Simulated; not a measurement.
# Step by step: formation energy of RuSi2 (P4₂/mnm) from the elements

Consider the formation energy of RuSi2 (P4₂/mnm) from the elements. Reaction: Ru (hcp) + 2 Si (diamond) → RuSi2 (P4₂/mnm). A negative value means that the right-hand side lies lower. The value is per atom of the solid.

RuSi2 (P4₂/mnm), 6 atoms in the cell; this is a structure built by hand that this text hasn't matched to a measured one; spin state with PBE: run without spin. Conventional cell: a = b = 5.9622 Å, c = 2.9749 Å, α = β = γ = 90.00°.

The program with PAW potentials; structures come from PBE relaxations, nuclei static, no net charge. The program runs with its PAW set soft_1. A dispersion term (D3(BJ), or D4 for r2SCAN) was computed beside these levels and is taken off wherever the name lacks it. Space groups of crystals are read within 0.01 Å.

Total energies of the cells in eV, at zero smearing width. They compare only within one column; the weights balance every element.

```
cell             atoms  weight           PBE
---------------  -----  ------  ------------
RuSi2 (P4₂/mnm)      6      +1  -14301.81030
Ru (hcp)             2      −1  -11757.46714
Si (diamond)         2      −2   -1271.62301
```

PBE: (-14301.81030) − (-11757.46714) − 2 × (-1271.62301) = -1.097 eV; dividing by 6 atoms gives -0.18 eV/atom.

What follows from the PBE value: A formula unit of RuSi2 has 3 atoms, so it forms with -0.1829 × 3 = -0.549 eV, or -53.0 kJ/mol at 96.485 kJ/mol per eV.
